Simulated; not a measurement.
Subject: the energy of taking up one water molecule in a porous aluminosilicate framework with an acid OH group, which gives AlSi11H3O25 (P1). Reaction: cell A + H2O (gas) → AlSi11H3O25 (P1). A negative value means that the right-hand side lies lower.

Cell A: a supercell of 40 sites of AlSi11H3O25 (P1) with one empty O site amid 2 H; two empty H sites amid 1 O; the closest two of these centres are 1.0 Å apart, the farthest 1.6 Å; together they are one water molecule, so this cell is the framework without it; the host is a structure built by hand that this text hasn't matched to a measured one; spin state with PBE: run without spin, k-point mesh 3×3×3.
```
AlHO24Si11
1.0
    9.37994    -0.02836    -0.04784
   -0.72095     9.33284    -0.04802
   -0.73798    -0.79327     9.24607
Al Si O H
1 11 24 1
Direct
  0.32496   0.09921   0.88103
  0.65904   0.89028   0.12016
  0.88792   0.33387   0.10774
  0.11787   0.67029   0.89242
  0.10016   0.87024   0.33009
  0.89899   0.12422   0.66658
  0.12785   0.89191   0.66736
  0.88025   0.10339   0.32776
  0.88862   0.66383   0.11794
  0.10482   0.33953   0.87404
  0.67926   0.11498   0.89288
  0.33257   0.87679   0.11135
  0.27679   0.97654   0.73410
  0.73946   0.00568   0.24776
  0.75739   0.24722   0.99895
  0.25530   0.74579   0.99692
  0.99221   0.73355   0.25817
  0.98181   0.27315   0.74424
  0.65380   0.96678   0.96632
  0.33291   0.02977   0.04568
  0.96980   0.67646   0.97216
  0.03608   0.33102   0.03039
  0.99226   0.98937   0.69005
  0.02368   0.01928   0.31042
  0.25090   0.87924   0.25848
  0.74820   0.09341   0.74120
  0.24772   0.25832   0.87386
  0.74367   0.74692   0.10046
  0.90128   0.25565   0.25651
  0.09244   0.74560   0.74404
  0.49790   0.84079   0.15541
  0.51290   0.17019   0.85276
  0.14685   0.50555   0.84783
  0.84315   0.49632   0.14104
  0.85514   0.13980   0.49678
  0.13323   0.84454   0.49734
  0.51280   0.27003   0.83024
```

Reference: AlSi11H3O25 (P1), 40 atoms in the cell, the relaxed perfect crystal repeated, atoms not moved again; this is a structure built by hand that this text hasn't matched to a measured one, k-point mesh 3×3×3 on the run's own vectors.

Reference: an isolated H2O molecule (singlet) in a box of 11 × 13 × 13 Å.

Plane-wave PAW calculations with the program, its PAW set soft_1, cutoff 420 eV, 500 eV for r2SCAN. The structures are at rest with PBE+D3(BJ), within the held lattices; other levels are single points on them. HSE06 runs on coarser k-point meshes, mended by the PBE difference between the two meshes. Neutral cells; Fermi-Dirac smearing of at most 0.05 eV in the solids, energies taken to zero width. The lattices are those relaxed with PBE+D3(BJ), so at other levels the solids can be strained, which adds to the spread. Larger cells are relaxed from a start prepared with the learned potential CHGNet, on a coarser mesh till forces fall under 0.03 eV/Å, which some starts already meet. A dispersion term (D3(BJ), or D4 for r2SCAN) was computed beside these levels and is taken off wherever the name lacks it. Space groups of crystals are read within 0.01 Å. Nuclei at rest; no vibrational terms. No structure search was made; lower ones may exist. No correction for cell size.

Question: What is the computed value (PBE+D3(BJ))?

Answer: -0.91 eV, for cell A + H2O (gas) → AlSi11H3O25 (P1).

Question: What do the other levels give, and how wide is the spread?

Answer: 
```
Functional  value (eV)  less PBE+D3(BJ)
----------  ----------  ---------------
PBE              -0.75             0.16
r2SCAN           -0.80             0.11
HSE06            -0.70             0.21
```

The levels shown span 0.21 eV, from PBE+D3(BJ) (-0.91) to HSE06 (-0.70).
